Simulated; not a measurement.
Start of a relaxation of Bi2Se3 (tetradymite start, 45-atom cell) (held in this type by symmetry, stable or not):

```xyz
45
Lattice="12.5400 0.0000 0.0000 -6.2700 10.8600 0.0000 0.0000 -2.4133 9.6333" Properties=species:S:1:pos:R:3 pbc="T T T"
Bi     0.0000     2.4133     1.9267
Bi    -2.0900     6.0333     1.9267
Bi    -4.1800     9.6533     1.9267
Bi     4.1800     2.4133     1.9267
Bi     2.0900     6.0333     1.9267
Bi     0.0000     9.6533     1.9267
Bi     8.3600     2.4133     1.9267
Bi     6.2700     6.0333     1.9267
Bi     4.1800     9.6533     1.9267
Bi     0.0000     2.4133     7.7067
Bi    -2.0900     6.0333     7.7067
Bi     2.0900    -1.2067     7.7067
Bi     4.1800     2.4133     7.7067
Bi     2.0900     6.0333     7.7067
Bi     6.2700    -1.2067     7.7067
Bi     8.3600     2.4133     7.7067
Bi     6.2700     6.0333     7.7067
Bi    10.4500    -1.2067     7.7067
Se     6.2700     8.4466     9.6333
Se    10.4500     3.6200     0.0000
Se     8.3600     7.2400     0.0000
Se     4.1800     0.0000     0.0000
Se     2.0900     3.6200     0.0000
Se     0.0000     7.2400     0.0000
Se     8.3600     0.0000     0.0000
Se     6.2700     3.6200     0.0000
Se     4.1800     7.2400     0.0000
Se     0.0000     0.0000     6.0979
Se    -2.0900     3.6200     6.0979
Se    -4.1800     7.2400     6.0979
Se     4.1800     0.0000     6.0979
Se     2.0900     3.6200     6.0979
Se     0.0000     7.2400     6.0979
Se     8.3600     0.0000     6.0979
Se     6.2700     3.6200     6.0979
Se     4.1800     7.2400     6.0979
Se     0.0000     4.8266     3.5354
Se    -2.0900     8.4466     3.5354
Se     2.0900     1.2067     3.5354
Se     4.1800     4.8266     3.5354
Se     2.0900     8.4466     3.5354
Se     6.2700     1.2067     3.5354
Se     8.3600     4.8266     3.5354
Se     6.2700     8.4466     3.5354
Se    10.4500     1.2067     3.5354
```

These are PBE+D3(BJ) (plane waves to 420 eV, PAW) values and carry that method's errors. Scalar-relativistic, without spin–orbit coupling. Its k-point mesh 2×2×3, Fermi–Dirac width 0.01 eV.

Held fixed: nothing of the cell; free forces relaxed under 0.03 eV/Å.

**Question.** What does it relax into, and how much energy is released?

**Answer.** The energy falls by 0.277 eV, and the end has space group R-3m, which the start had and the run cannot lower.

```xyz
45
Lattice="12.4181 0.0000 0.0000 -6.2090 10.7529 0.0007 0.0000 -2.3889 9.5015" Properties=species:S:1:pos:R:3 pbc="T T T"
Bi     0.0000     2.3893     1.9228
Bi    -2.0697     5.9736     1.9231
Bi    -4.1394     9.5579     1.9233
Bi     4.1394     2.3893     1.9228
Bi     2.0697     5.9736     1.9231
Bi     0.0000     9.5579     1.9233
Bi     8.2787     2.3893     1.9228
Bi     6.2090     5.9736     1.9231
Bi     4.1394     9.5579     1.9233
Bi     0.0000     2.3904     7.5791
Bi    -2.0697     5.9747     7.5793
Bi     2.0697    -1.1939     7.5788
Bi     4.1394     2.3904     7.5791
Bi     2.0697     5.9747     7.5793
Bi     6.2090    -1.1939     7.5788
Bi     8.2787     2.3904     7.5791
Bi     6.2090     5.9747     7.5793
Bi    10.3484    -1.1939     7.5788
Se     6.2090     8.3640     9.5022
Se    10.3484     3.5843     0.0002
Se     8.2787     7.1686     0.0005
Se     4.1394     0.0000     0.0000
Se     2.0697     3.5843     0.0002
Se     0.0000     7.1686     0.0005
Se     8.2787     0.0000     0.0000
Se     6.2090     3.5843     0.0002
Se     4.1394     7.1686     0.0005
Se     0.0000     0.0009     6.0024
Se    -2.0697     3.5852     6.0026
Se    -4.1394     7.1695     6.0028
Se     4.1394     0.0009     6.0024
Se     2.0697     3.5852     6.0026
Se     0.0000     7.1695     6.0028
Se     8.2787     0.0009     6.0024
Se     6.2090     3.5852     6.0026
Se     4.1394     7.1695     6.0028
Se     0.0000     4.7788     3.4995
Se    -2.0697     8.3631     3.4998
Se     2.0697     1.1945     3.4993
Se     4.1394     4.7788     3.4995
Se     2.0697     8.3631     3.4998
Se     6.2090     1.1945     3.4993
Se     8.2787     4.7788     3.4995
Se     6.2090     8.3631     3.4998
Se    10.3484     1.1945     3.4993
```
